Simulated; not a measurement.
Levels about the gap of amorphous Al$_{12}$Sb$_{12}$Te$_{36}$ (60 atoms in a cell of 1950 Å³, 5.43 g/cm³; zone centre alone, so wide bands show as single levels with stretches between that a denser mesh fills), at the geometry that PBE-D3(BJ) relaxed, where it gives 0.1 GPa on a denser mesh. The participation number counts the atoms over which a state spreads; weights are charges in smoothed Voronoi cells. The levels come from a single point, so bond lengths are those of that geometry. Method of the levels: PBE-D3(BJ), scalar-relativistic without spin-orbit coupling, PAW (unnamed code default set, large-core Te). Sampling: the zone centre alone; Fermi-Dirac width 0.05 eV; no spin polarisation.

Preparation: random packing, a CHGNet melt and quench, and a DFT relaxation. The hot cell started wider than the set density and was brought back towards it in steps. It is the lowest in DFT energy of 3 quenches. It is a model cell: composition and starting density were chosen by hand, and all elements were melted together. The geometry includes D3(BJ) dispersion. Its density started from a set value of 5.57 and ended at 5.43 g/cm³. Cooling (nominally 79 K/ps over its main leg) ran many orders faster than in experiment, which tends to leave more defects and strain. A cell of this size samples the disorder only roughly. Volume and shape were free in the relaxation.

```json
[
 {"E - E(highest filled), eV": "-0.35", "filling": "filled", "participation number": "21.5", "largest on": "Te, 2 neighbours", "weight Te": "0.83", "weight Sb": "0.11", "weight Al": "0.07"},
 {"E - E(highest filled), eV": "-0.25", "filling": "filled", "participation number": "36.3", "largest on": "Te, 3 neighbours", "weight Te": "0.73", "weight Sb": "0.20", "weight Al": "0.07"},
 {"E - E(highest filled), eV": "-0.24", "filling": "filled", "participation number": "30.1", "largest on": "Te, 2 neighbours", "weight Te": "0.83", "weight Sb": "0.11", "weight Al": "0.07"},
 {"E - E(highest filled), eV": "-0.18", "filling": "filled", "participation number": "25.6", "largest on": "Te, 2 neighbours", "weight Te": "0.76", "weight Sb": "0.16", "weight Al": "0.08"},
 {"E - E(highest filled), eV": "-0.13", "filling": "filled", "participation number": "34.1", "largest on": "Te, 2 neighbours", "weight Te": "0.80", "weight Sb": "0.13", "weight Al": "0.07"},
 {"E - E(highest filled), eV": "-0.04", "filling": "filled", "participation number": "25.6", "largest on": "Te, 2 neighbours", "weight Te": "0.77", "weight Sb": "0.14", "weight Al": "0.08"},
 {"E - E(highest filled), eV": "0.00", "filling": "filled", "participation number": "23.5", "largest on": "Te, 3 neighbours", "weight Te": "0.79", "weight Sb": "0.13", "weight Al": "0.08"},
 {"E - E(highest filled), eV": "0.50", "filling": "empty", "participation number": "16.6", "largest on": "Sb, 3 neighbours", "weight Te": "0.50", "weight Sb": "0.42", "weight Al": "0.08"},
 {"E - E(highest filled), eV": "0.84", "filling": "empty", "participation number": "29.9", "largest on": "Sb, 3 neighbours", "weight Te": "0.45", "weight Sb": "0.36", "weight Al": "0.18"},
 {"E - E(highest filled), eV": "0.93", "filling": "empty", "participation number": "31.9", "largest on": "Sb, 3 neighbours", "weight Te": "0.52", "weight Sb": "0.38", "weight Al": "0.10"},
 {"E - E(highest filled), eV": "1.02", "filling": "empty", "participation number": "35.3", "largest on": "Sb, 3 neighbours", "weight Te": "0.51", "weight Sb": "0.39", "weight Al": "0.10"},
 {"E - E(highest filled), eV": "1.07", "filling": "empty", "participation number": "27.0", "largest on": "Sb, 4 neighbours", "weight Te": "0.53", "weight Sb": "0.34", "weight Al": "0.12"},
 {"E - E(highest filled), eV": "1.21", "filling": "empty", "participation number": "36.3", "largest on": "Te, 3 neighbours", "weight Te": "0.58", "weight Sb": "0.30", "weight Al": "0.12"},
 {"E - E(highest filled), eV": "1.24", "filling": "empty", "participation number": "30.9", "largest on": "Sb, 4 neighbours", "weight Te": "0.51", "weight Sb": "0.39", "weight Al": "0.10"}
]
```

Most localised among these is the empty level at +0.50 eV, which still spreads over some 17 atoms. Its largest weight is on a Sb atom, which has 3 neighbours (Te 2.80 Å, Te 2.94 Å, Te 2.95 Å).
